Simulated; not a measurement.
```xyz
36
Lattice="3.2051 0.0000 0.0000 -1.6026 2.7757 0.0000 0.0000 0.0000 47.5834" Properties=species:S:1:pos:R:3 pbc="T T T"
B      0.0000     0.0000     0.0105
P      0.0000     0.0000     1.9981
B      0.0000     3.7009     2.6614
P      0.0000     3.7009     4.6277
B      0.0000     1.8505     5.2859
P      0.0000     1.8505     7.2532
B      0.0000     0.0000     7.9136
P      0.0000     0.0000     9.9023
B      0.0000     1.8505    10.5682
P      0.0000     1.8505    12.5539
B      0.0000     0.0000    13.2203
P      0.0000     0.0000    15.2064
B      0.0000     1.8505    15.8717
P      0.0000     1.8505    17.8592
B      0.0000     0.0000    18.5225
P      0.0000     0.0000    20.4889
B      0.0000     3.7009    21.1471
P      0.0000     3.7009    23.1143
B      0.0000     1.8505    23.7747
P      0.0000     1.8505    25.7634
B      0.0000     3.7009    26.4293
P      0.0000     3.7009    28.4150
B      0.0000     1.8505    29.0814
P      0.0000     1.8505    31.0675
B      0.0000     3.7009    31.7328
P      0.0000     3.7009    33.7203
B      0.0000     1.8505    34.3836
P      0.0000     1.8505    36.3500
B      0.0000     0.0000    37.0082
P      0.0000     0.0000    38.9754
B      0.0000     3.7009    39.6358
P      0.0000     3.7009    41.6245
B      0.0000     0.0000    42.2905
P      0.0000     0.0000    44.2761
B      0.0000     3.7009    44.9425
P      0.0000     3.7009    46.9286
```

Level of theory: PBE (plane waves to 420 eV, PAW). Scalar-relativistic, without spin–orbit coupling; PBE gaps are too small against experiment. Its k-point mesh 9×9×1, Fermi–Dirac width 0.01 eV.

Question: Which polytype is this, and how does it compare with the cubic form?

Answer: BP 18R (hcchhh), stacking ACBABABACBCBCBACAC, hexagonality 67 %, space group R3m (a stacking that need not occur in nature); +6.2 meV/atom against 3C, layer spacing over a = 0.8248 (ideal 0.8165).
